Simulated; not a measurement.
# Bi on the Cd site (Bi_Cd) in zinc-blende CdTe

Method: PBE, PAW (plane waves to 420 eV). A supercell of 64 sites (2×2×2 repeats of a cell of 8 atoms) was used; the energies come from a 2×2×2 shifted sampling of its zone. Site at the start: the Cd site. Charged cells carry a point-charge image correction with potential alignment at far atoms. Dielectric constants: PBE linear response of the host. Host gap at this level: 0.58 eV. These values are not converged in cell size to better than tenths of an eV. The semilocal functional narrows the gap, so deep levels can fall outside it. Spin–orbit coupling is left out, which matters for these heavy elements. Each state is the lowest found from its start.

Formation energies E_f are given with the Fermi level at the valence-band maximum. Chemical conditions: Te-rich (Δμ(Cd) = -0.93 eV, Δμ(Bi) = -0.60 eV, bounded by Bi2Te3; only phases computed here count, gases as isolated molecules at 0 K). Reference phases: Bi: rhombohedral Bi, Cd: hcp Cd.

Charges with a result: +3, +2, +1, 0, −1. Others weren't obtained, and one of them could lie lower, also by skipping a charge.

```
charge         moment (μB)  largest move off a lattice site (Å)  image correction with alignment (eV)  E_f, Te-rich (eV)
------  ------------------  -----------------------------------  ------------------------------------  -----------------
+3†     not spin-polarised                                 0.18                                  0.85                  –
+2†               quenched                                 0.18                                  0.44                  –
+1      not spin-polarised                                 0.18                                  0.16               0.31
0*                quenched                                 0.19                                     –                  –
−1*     not spin-polarised                                 0.20                                     –                  –
```

* At this level the carrier isn't localised at the defect: at charge 0 electrons occupy the conduction band; at charge −1 electrons occupy the conduction band. Such a state is shallow or no state of the defect, and this cell gives it no level.

† Not settled in this cell, so no level is given: charge +3: a level filled in part, level within 0.1 eV of a band edge or past it; charge +2: a level filled in part, level within 0.1 eV of a band edge or past it.

Starting moments that weren't kept: charge +2 began with 1 μB and ended with 0.0; charge 0 began with 1 μB and ended with 0.0.
